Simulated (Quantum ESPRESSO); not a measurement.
Quantum ESPRESSO run on ZnS (P6_3mc, 12 atoms in the cell): self-consistent single point.

Method of the run: PBE, GBRV 1.5 ultrasoft (PBE) pseudopotentials (plane waves; Quantum ESPRESSO).

The change in words: lattice scaled by 1.03. Reference geometry:
```
ZnS
1.0
    3.71771     0.00000     0.00000
   -1.85885     3.21963     0.00000
    0.00000     0.00000    18.23605
Zn S
6 6
Cartesian
  0.00000   2.14642  15.19537
  1.85886   1.07321   6.07735
  1.85886   1.07321  12.16089
  0.00000   2.14642   3.04287
  0.00000   0.00000   9.11693
  0.00000   0.00000  18.23496
  0.00000   2.14642  17.47233
  1.85886   1.07321   8.35430
  1.85886   1.07321  14.43767
  0.00000   2.14642   5.31964
  0.00000   0.00000  11.39954
  0.00000   0.00000   2.28151
```

Reference input (self-consistent single point, DFT, PBE, plane waves, GBRV 1.5 ultrasoft (PBE) pseudopotentials): ecutwfc = 50 Ry; ecutrho = 250 Ry; occupations = fixed; potentials = {Zn: zn_pbe_v1.uspp.F.UPF, S: s_pbe_v1.4.uspp.F.UPF}; K_POINTS = automatic 4 4 1 0 0 0; nbnd = 80; conv_thr = 1e-10 Ry; mixing_beta = 0.7. This run's input differs from it in these lines:

```diff
@@ -10,4 +10,4 @@
    ibrav = 4
-   A = 3.7177109019
-   C = 18.2360540000
+   A = 3.8292420870
+   C = 18.7831360000
    nat = 12
```

Output, abridged:

```
     Self-consistent Calculation

     iteration #  1     ecut=    50.00 Ry     beta= 0.70

     Threshold (ethr) on eigenvalues was too large:
     Diagonalizing with lowered threshold

     total energy              =   -2914.35077137 Ry
     estimated scf accuracy    <       0.64325293 Ry

     iteration #  2     ecut=    50.00 Ry     beta= 0.70

     total energy              =   -2914.51773818 Ry
     estimated scf accuracy    <       0.47250957 Ry

     iteration #  3     ecut=    50.00 Ry     beta= 0.70

     total energy              =   -2914.61582020 Ry
     estimated scf accuracy    <       0.01603694 Ry

   [... 8 blocks of this kind left out ...]

     iteration # 12     ecut=    50.00 Ry     beta= 0.70

     total energy              =   -2914.62038268 Ry
     estimated scf accuracy    <          6.6E-10 Ry

     iteration # 13     ecut=    50.00 Ry     beta= 0.70
     End of self-consistent calculation

     highest occupied, lowest unoccupied level (ev):     6.6632    8.7528

!    total energy              =   -2914.62038268 Ry
     estimated scf accuracy    <          2.7E-11 Ry

     convergence has been achieved in  13 iterations

     Forces acting on atoms (cartesian axes, Ry/au):

     atom    1 type  1   force =     0.00000000    0.00000000    0.00053800
     atom    2 type  1   force =     0.00000000    0.00000000    0.00053800
     atom    3 type  1   force =    -0.00000000   -0.00000000    0.00025396
     atom    4 type  1   force =     0.00000000    0.00000000    0.00025396
     atom    5 type  1   force =     0.00000000    0.00000000    0.00092602
     atom    6 type  1   force =    -0.00000000   -0.00000000    0.00092602
   [... lines left out ...]

     Total force =     0.002116     Total SCF correction =     0.000030

          total   stress  (Ry/bohr**3)                   (kbar)     P=        9.92
   0.00007629   0.00000000  -0.00000000           11.22        0.00       -0.00
   0.00000000   0.00007629  -0.00000000            0.00       11.22       -0.00
  -0.00000000  -0.00000000   0.00004964           -0.00       -0.00        7.30

   JOB DONE.
```

The run converged in 13 iterations. Against the reference run the free energy goes down by 53.0 meV/atom, the pressure goes from 9.01 to 0.99 GPa, the largest force goes from 0.032 to 0.024 eV/Å and the gap on the mesh goes from 2.485 to 2.090 eV.

The starting cell comes from a database of computed structures (which also holds hypothetical and non-ambient phases and stackings), without a prior relaxation at this level. Its lattice was rescaled by a random factor within 2.5 % of one. For this run, on top of that: lattice scaled by 1.03.

Cost on one core of a shared machine: roughly 60 s.
